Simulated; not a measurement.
Consider AlP in the zinc blende structure (space group F-43m, No. 216; a = 5.479 Å).

Structures relaxed with r2SCAN, spin-orbit coupling left out.

Base:

Simulated powder pattern, Cu Kα1, λ = 1.54056 Å (kinematic, ideal powder, no thermal factors, no anomalous dispersion; the 14 strongest lines at most, above 2 %, up to 2θ = 90°):

```
2θ (°)  I/Imax (%)    hkl
------  ----------  -----
28.19          100  (111)
46.87           67  (220)
55.59           39  (311)
68.44           10  (400)
75.59           16  (331)
87.07           22  (422)
```

The change: a negative pressure, −2 GPa.

After the change:

Simulated powder pattern, Cu Kα1, λ = 1.54056 Å (kinematic, ideal powder, no thermal factors, no anomalous dispersion; the 14 strongest lines at most, above 2 %, up to 2θ = 90°):

| 2θ (°) | I/Imax (%) | hkl |
|---|---|---|
| 27.97 | 100 | (111) |
| 46.48 | 67 | (220) |
| 55.13 | 40 | (311) |
| 67.85 | 10 | (400) |
| 74.91 | 16 | (331) |
| 86.24 | 22 | (422) |

The indices refer to the base's conventional cell; one index is shown for lines that coincide.

Load acts through the strain it causes; cell and atoms are relaxed under it. No phonon test of stability was made.
